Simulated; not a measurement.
Consider Mo in the bcc (W type) structure (space group Im-3m, No. 229; a = 3.161 Å; relaxed with 0.1 eV smearing). Axes: x, y, z lie along the cube axes.

Level of theory: PBE (PAW; 420 eV plane waves; without spin-orbit coupling).

Before the change:

- Shortest interatomic distance = 2.738 Å

One thing is altered: tensor shear ε_xy = +1.14 % (engineering shear γ = 0.0228), atoms relaxed at fixed cell.

Predict the new energy relative to the base, stress and shortest interatomic distance.

The energy grows by 2.5 meV/atom; the stress (xx, yy, zz, yz, xz, xy; compression positive) is (0.1, 0.1, 0.1, 0.0, 0.0, -2.3) GPa; the shortest interatomic distance shrinks by 0.021 Å to 2.717 Å.

The cells carry an imposed strain or load. No phonon test of stability was made. All final runs are without spin polarisation.
